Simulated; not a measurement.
Start of a relaxation of (InSb)5/(AgI)1 zinc blende (110) superlattice on InSb (AgI held in this type, which need not be the stable form) (the substrate's cell is 0.3 % off cubic on its mesh, so the two in-plane strains differ):

```
CELL_PARAMETERS angstrom
      4.69647     0.00000     0.00000
      0.00000     6.62475     0.00000
      0.00000     0.00000    14.09543
ATOMIC_POSITIONS crystal
  In 0.00000 0.00000 0.00000
  Sb 0.50000 0.25000 0.00000
  In 0.50000 0.50000 0.16660
  Sb 0.00000 0.75000 0.16660
  In 0.00000 0.00000 0.33319
  Sb 0.50000 0.25000 0.33319
  In 0.50000 0.50000 0.49979
  Sb 0.00000 0.75000 0.49979
  In 0.00000 0.00000 0.66638
  Sb 0.50000 0.25000 0.66638
  Ag 0.50000 0.50000 0.83319
  I  0.00000 0.75000 0.83319
```

The numbers are results of PBE (plane waves to 420 eV, PAW), not measurements. No spin–orbit coupling. Its k-point mesh 7×5×2, Fermi–Dirac width 0.01 eV.

Held fixed: cell quantities a, b, angles; free forces relaxed under 0.02 eV/Å.

Question: What does it relax into, and how much energy is released?

Answer: The energy falls by 0.475 eV, and the end has space group Pmm2, which the start had and the run cannot lower.

```
CELL_PARAMETERS angstrom
      4.69647     0.00000     0.00000
      0.00000     6.62475     0.00000
      0.00000     0.00000    14.23686
ATOMIC_POSITIONS crystal
  In 0.00000 0.02497 0.01998
  Sb 0.50000 0.26171 0.99386
  In 0.50000 0.48357 0.16579
  Sb 0.00000 0.73511 0.16903
  In 0.00000 0.98974 0.33319
  Sb 0.50000 0.24072 0.33319
  In 0.50000 0.48357 0.50059
  Sb 0.00000 0.73511 0.49736
  In 0.00000 0.02497 0.64640
  Sb 0.50000 0.26171 0.67252
  Ag 0.50000 0.48691 0.83319
  I  0.00000 0.77191 0.83319
```
